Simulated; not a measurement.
This concerns the formation energy of the neutral Ni_i + 2 V_Si in Si (diamond, Fd-3m). Reaction: 62 Si (diamond) + Ni (fcc) → cell A.

Cell A: a supercell of 64 sites of Si (diamond, Fd-3m) with two neighbouring empty Si sites, each with 3 Si neighbours left; Ni off the lattice sites (6 Si at 2.55 Å); the closest two of these centres are 1.2 Å apart, the farthest 2.4 Å; spin state with PBE: no moments, k-point mesh 2×2×2.
```yaml
crystal:
  lattice:
    - [10.93998, 0.00000, 0.00000]
    - [0.00000, 10.93998, 0.00000]
    - [0.00000, 0.00000, 10.93998]
  atoms:
    - { symbol: Si, position: [0.13788, 0.36838, 0.13788] }
    - { symbol: Si, position: [0.00132, 0.00037, 0.24976] }
    - { symbol: Si, position: [0.12812, 0.12658, 0.37401] }
    - { symbol: Si, position: [0.00320, 0.25110, 0.00320] }
    - { symbol: Ni, position: [0.43750, 0.31250, 0.43750] }
    - { symbol: Si, position: [0.24976, 0.00037, 0.00132] }
    - { symbol: Si, position: [0.37401, 0.12658, 0.12812] }
    - { symbol: Si, position: [0.27749, 0.25581, 0.27749] }
    - { symbol: Si, position: [0.12812, 0.37599, 0.62342] }
    - { symbol: Si, position: [0.99700, 0.00169, 0.74831] }
    - { symbol: Si, position: [0.12537, 0.12476, 0.87368] }
    - { symbol: Si, position: [0.00051, 0.24992, 0.50008] }
    - { symbol: Si, position: [0.37492, 0.37508, 0.87449] }
    - { symbol: Si, position: [0.25158, 0.00312, 0.50099] }
    - { symbol: Si, position: [0.38081, 0.15249, 0.59751] }
    - { symbol: Si, position: [0.25158, 0.24901, 0.74688] }
    - { symbol: Si, position: [0.12669, 0.87200, 0.12669] }
    - { symbol: Si, position: [0.00505, 0.49789, 0.25211] }
    - { symbol: Si, position: [0.13788, 0.61212, 0.38162] }
    - { symbol: Si, position: [0.00026, 0.74974, 0.00026] }
    - { symbol: Si, position: [0.37492, 0.87551, 0.37492] }
    - { symbol: Si, position: [0.25211, 0.49789, 0.00505] }
    - { symbol: Si, position: [0.38162, 0.61212, 0.13788] }
    - { symbol: Si, position: [0.25211, 0.74495, 0.25211] }
    - { symbol: Si, position: [0.12537, 0.87632, 0.62524] }
    - { symbol: Si, position: [0.00132, 0.50024, 0.74963] }
    - { symbol: Si, position: [0.12669, 0.62331, 0.87800] }
    - { symbol: Si, position: [0.00320, 0.74680, 0.49890] }
    - { symbol: Si, position: [0.37610, 0.87820, 0.87180] }
    - { symbol: Si, position: [0.27749, 0.47251, 0.49419] }
    - { symbol: Si, position: [0.37401, 0.62188, 0.62342] }
    - { symbol: Si, position: [0.24976, 0.74868, 0.74963] }
    - { symbol: Si, position: [0.62342, 0.37599, 0.12812] }
    - { symbol: Si, position: [0.50099, 0.00312, 0.25158] }
    - { symbol: Si, position: [0.59751, 0.15249, 0.38081] }
    - { symbol: Si, position: [0.50008, 0.24992, 0.00051] }
    - { symbol: Si, position: [0.87449, 0.37508, 0.37492] }
    - { symbol: Si, position: [0.74831, 0.00169, 0.99700] }
    - { symbol: Si, position: [0.87368, 0.12476, 0.12537] }
    - { symbol: Si, position: [0.74688, 0.24901, 0.25158] }
    - { symbol: Si, position: [0.59751, 0.36919, 0.59751] }
    - { symbol: Si, position: [0.49338, 0.01288, 0.73712] }
    - { symbol: Si, position: [0.62289, 0.12711, 0.86995] }
    - { symbol: Si, position: [0.87180, 0.37390, 0.87180] }
    - { symbol: Si, position: [0.73712, 0.01288, 0.49338] }
    - { symbol: Si, position: [0.86995, 0.12711, 0.62289] }
    - { symbol: Si, position: [0.73712, 0.25662, 0.73712] }
    - { symbol: Si, position: [0.62524, 0.87632, 0.12537] }
    - { symbol: Si, position: [0.49419, 0.47251, 0.27749] }
    - { symbol: Si, position: [0.62342, 0.62188, 0.37401] }
    - { symbol: Si, position: [0.49890, 0.74680, 0.00320] }
    - { symbol: Si, position: [0.87180, 0.87820, 0.37610] }
    - { symbol: Si, position: [0.74963, 0.50024, 0.00132] }
    - { symbol: Si, position: [0.87800, 0.62331, 0.12669] }
    - { symbol: Si, position: [0.74963, 0.74868, 0.24976] }
    - { symbol: Si, position: [0.62289, 0.88005, 0.62289] }
    - { symbol: Si, position: [0.50099, 0.49842, 0.74688] }
    - { symbol: Si, position: [0.62524, 0.62463, 0.87368] }
    - { symbol: Si, position: [0.50008, 0.74949, 0.50008] }
    - { symbol: Si, position: [0.87474, 0.87526, 0.87474] }
    - { symbol: Si, position: [0.74688, 0.49842, 0.50099] }
    - { symbol: Si, position: [0.87368, 0.62463, 0.62524] }
    - { symbol: Si, position: [0.74831, 0.75300, 0.74831] }
```

Reference: Si (diamond, Fd-3m), 64 atoms in the cell, the relaxed perfect crystal repeated, atoms not moved again, k-point mesh 2×2×2 on the run's own vectors.

Reference: Ni (fcc, Fm-3m), 1 atom in the cell; spin state with PBE: net moment 0.6 μB a cell, k-point mesh 30×30×30 on the run's own vectors. Conventional cell: a = 3.5208 Å, b = 3.5208 Å, c = 3.5208 Å, α = 90.00°, β = 90.00°, γ = 90.00°.

Plane-wave PAW calculations with the program, its default PAW set, cutoff 420 eV, 500 eV for r2SCAN. The structures are at rest with PBE, within the held lattices; other levels are single points on them. Neutral cells; Fermi-Dirac smearing of at most 0.10 eV in the solids, energies taken to zero width. The lattices are those relaxed with PBE, so at other levels the solids can be strained, which adds to the spread. Larger cells are relaxed from a start prepared with the learned potential CHGNet till forces fall under 0.03 eV/Å, which some starts already meet. A dispersion term (D3(BJ), or D4 for r2SCAN) was computed beside these levels and is taken off wherever the name lacks it. The PAW files were made for PBE and serve at the other functionals too. Space groups of crystals are read within 0.01 Å. Nuclei at rest; no vibrational terms. The structures are the rest points that the relaxations reached, not proven lowest. Spin states are those reached from the starting moments, not proven ground states. No correction for cell size. The cell holds one such complex and is small, so the complex can still interact with its periodic images.

### Question
Predict the value from PBE.

### Answer
3.35 eV, for 62 Si (diamond) + Ni (fcc) → cell A.

### Question
How does the value move with the functional?

### Answer
| Method | value (eV) | less PBE |
|---|---|---|
| r2SCAN | 4.32 | 0.97 |

The levels shown span 0.97 eV, from PBE (3.35) to r2SCAN (4.32).
